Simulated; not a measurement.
Input and output of a self-consistent single point for MnPd (P4/mmm, 2 atoms in the cell) (unnamed code).

Method: PBEsol, PAW files made with PBE (plane waves; the unnamed code).

```xyz
2
Lattice="3.0011 0.0000 0.0000 0.0000 3.0011 0.0000 0.0000 0.0000 3.3435" Properties=species:S:1:pos:R:3 pbc="T T T"
Mn     0.0000     0.0000     0.0000
Pd     1.5005     1.5005     1.6717
```
Moments meant for the start (each program seeds them in its own way; μB, in the order of the atoms Mn Pd): 4.0 0.0.

Reference input (self-consistent single point, DFT, LDA (PW92), plane waves, PAW files made with PBE): kpoints.mp_grid.grid = 9 9 8; hamiltonian.xc = lda; hamiltonian.pseudopotentials = {kind: paw} (the program's default PAW files); magnetization.spin_polarized = true; scf.occupations.method = fermi_dirac; scf.occupations.width = 0.0073 Ry. This run's input differs from it in these lines:

Unnamed-code input:
```diff
@@ -12,3 +12,3 @@
 hamiltonian:
-  xc: lda
+  xc: pbesol
   pseudopotentials:
```

Output (repeated stretches shortened):

```
SCF iter   1: F=—  HF=-10777.810600 eV  |F-HF|=—  |Δ(HF+E_count)|=         —  Δρ=1.42e-1 (↑9.39e-2 ↓1.42e-1)  dr2=2.38e1  dr2_m=1.83e-1  M=3.970 μB ∫|m|=3.991 μB  β_m=0.30  ethr=3.10e-3  ⟨swp⟩=4.7  Hψ=13042  notcnv=0
Mixer restart at iter 1: flushing history
all-band conjugate gradients solve this SCF's bands
preconditioner: auto → none
   [... lines left out ...]
SCF iter  11: F=—  HF=-10775.595566 eV  |F-HF|=—  |Δ(HF+E_count)|=   1.17e-8  Δρ=1.90e-6 (↑1.90e-6 ↓9.05e-7)  dr2=2.08e-9  dr2_m=1.85e-10  M=4.455 μB ∫|m|=4.509 μB  β_m=0.80  ethr=9.45e-10  ⟨swp⟩=2.2  Hψ=4366  notcnv=0  defer=18
SCF iter  12: F=-10775.595566 eV  HF=-10775.595566 eV  |F-HF|=6.35e-10  |Δ(HF+E_count)|=  1.89e-10  Δρ=8.91e-7 (↑7.77e-7 ↓8.91e-7)  dr2=7.23e-10  dr2_m=3.46e-11  M=4.455 μB ∫|m|=4.509 μB  ethr=6.31e-12  ⟨swp⟩=2.3  Hψ=9365  notcnv=0
SCF 1 converged in 12 iterations: F = -10775.595566 eV  dr2 = 7.23e-10
Magnetization: 4.4549 μB (18.7275 up, 14.2725 down)
Absolute magnetization: 4.5086 μB (∫|ρ↑−ρ↓|, with the PAW one-centre terms)
Spin contamination: 0.0761 ħ² per cell (⟨S²⟩ above its minimum at these occupations)
Per-site moments (μB) at R_I (Å): [(3.9238189599649935, 1.114355232778582), (0.3785765914212348, 1.114355232778582)]
Free energy (F): -10775.595566 eV
Internal energy: -10775.566137 eV  (E = F + TS)
E sigma→0 (E₀):  -10775.580852 eV
Entropy (-TS):   -0.029429 eV (-14.714 meV/atom)
Fermi energy:    16.956441 eV
--- Forces (eV/Å), atoms counted from 1 ---
  atom   1  Mn    -0.00000000    -0.00000000     0.00000000
  atom   2  Pd    -0.00000000    -0.00000000     0.00000000
--- Stress (GPa, compression-positive) ---
       -6.025087       0.000000       0.000000
        0.000000      -6.025087       0.000000
        0.000000       0.000000      -5.770571
  P = ⅓ Tr σ = -5.9402 GPa (-59.402 kbar)
  The stress holds the Pulay correction. Without it, at fixed plane waves, as pw.x and ABINIT print it: P = -6.0602 GPa
```

The run converged in 12 iterations. Against the reference run the pressure goes from -11.64 to -5.94 GPa and the size of the net moment moves little (2.21 to 2.23 μB/atom).

The starting cell comes from a database of computed structures (which also holds hypothetical and non-ambient phases and stackings), without a prior relaxation at this level. The magnetic order is ferromagnetic, since a cell with one Mn atom can't hold antiparallel Mn moments; real MnPd is an antiferromagnet, so the moment and pressure here aren't those of its ground state. With a pressure of about -6 GPa the cell is away from its equilibrium volume at this level. The unnamed code's pressure includes its estimate of the finite-basis (Pulay) stress.
